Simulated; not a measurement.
O2 on the 1x1 (101) surface of anatase TiO2 (cut with top plane O), one in a 2x1 cell, energies for each (39.6 Å²). Energies are against O2(g), without zero-point or thermal terms; each row is named by its start (#2, #3: further inequivalent places of a kind).

Host crystal: anatase TiO2, with a band gap (PBE, scalar-relativistic without spin-orbit coupling).

All values below come from PBE with D3(BJ) dispersion (plane waves to 420 eV, PAW).

Slab: 38 atoms, 9.4 Å thick at the start under the adsorbate (thin: gaps and levels are the slab's own); k 3x4x1, smearing 0.01 eV, dipole-corrected; 14 atoms held, the rest relaxed; each run with such symmetry as its start has; spin-polarised from one start with parallel moments (other orders not tried), no spin-orbit, no U.

A negative adsorption energy means that the adsorbate is more stable on the surface than in its reference. Starts that drift may end in the same place. Heights count from the host atoms within 0.3 Å of the top one. Height, nearest host atom and drift are those of the O atom of the molecule that started lower. From the start over Ti at depth 1.4 Å the molecule turned over, so that row describes its upper O; its other O ends lowest, near Ti, in practically the same geometry as in the two rows above it.

```csv
starting site,E_ads (eV),height (Å),nearest host atom (Å),bonded to,change of the vacuum step (eV),lateral drift (Å),moment (μB)
top O,…,3.12,O 3.15,none within bonding distance,0.03,0.4,2.0
top O #2,-0.17,1.74,Ti 2.85,none within bonding distance,-0.31,2.0,2.0
over Ti at depth 0.9 Å,-0.17,1.72,Ti 2.84,none within bonding distance,-0.32,1.1,2.0
over Ti at depth 1.4 Å,-0.17,2.34,O 3.29,none within bonding distance,-0.31,1.3,2.0
hollow O-O-O over O at depth 4.4 Å,-0.12,2.62,O 3.24,none within bonding distance,-0.01,0.4,2.0
```

### Question
Some entries are withheld; supply them.

### Answer

- top O, E_ads (eV): -0.07
